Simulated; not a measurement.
Structures of equal composition on the (111)B surface of zinc-blende GaAs (As plane on top): 2x2 As adatom at H3; 2x2 As adatom at T1; 2x2 As adatom at T4. The slabs share one bottom face, and each structure is named by its start. These are constructed structures in small cells; real faces may alloy, dewet or reconstruct in larger ones, and not all known structures of the face are among them. Slabs of about 14 Å with all that they carry, Fermi-Dirac smearing of 0.025 eV. Bottom of the slabs: H caps on 3 of the 4 bottom sites of each 2x2 cell, the fourth left bare, which keeps the electron count even; the gaps are those of the whole slab, bottom included. Relaxed from the named starts with such symmetry as they have, on meshes of like density; energies extrapolated to zero smearing; no spin-orbit coupling, no U. Spin-polarised runs, if any, are marked in brackets, and their order is one that fits the cell; the others ran without spin. Where a second, spin-polarised start was run, the lower counts.

Host crystal: zinc-blende GaAs, with a band gap (PBE, scalar-relativistic without spin-orbit coupling).

Level of theory: r2SCAN, at the PBE geometry (plane waves to 500 eV, PAW).

Q: Rank these by energy per 1x1 cell (lowest first), as r2SCAN, at the PBE geometry gives it.

A: 2x2 As adatom at T4 (0.000 eV, gap 0.56 eV on the mesh), 2x2 As adatom at H3 (0.029 eV, no gap over 0.04 eV on the mesh), 2x2 As adatom at T1 (0.428 eV, a narrow gap of 0.07 eV by band count)
